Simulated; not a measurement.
Take AgBr in the rock salt structure (space group Fm-3m, No. 225; a = 5.785 Å) as the base. Axes: x, y, z lie along the cube axes.

Calculations: unnamed code, r2SCAN, PAW, cutoff 500 eV, no SOC.

Strains are applied to the cell and any free atomic positions relax.

One change was made to it. Results:

The pressure goes from zero to -3.15 GPa; the valley order (the lowest conduction-band minima on the path, energy above the VBM, named in the base's zone) changes from Γ 1.29 eV; X along ⟨100⟩ 2.24 eV to Γ 1.31 eV; X along ⟨100⟩ 2.41 eV.

Which of these changes matches the shifts?
A) isotropic strain +2.95 %
B) uniaxial strain ε_yy = +1.28 %
C) uniaxial strain ε_xx = +1.38 %

A, isotropic strain +2.95 %. For comparison, the valley order in the other runs: uniaxial strain ε_xx = +1.38 % gives Γ 1.25 eV; X along [010] 2.22 eV; X along [100] 2.24 eV; uniaxial strain ε_yy = +1.28 % gives Γ 1.25 eV; X along [100] 2.22 eV; X along [010] 2.24 eV.

The levels and masses belong to the bands next to the band gap. Stability against distortions was not tested.
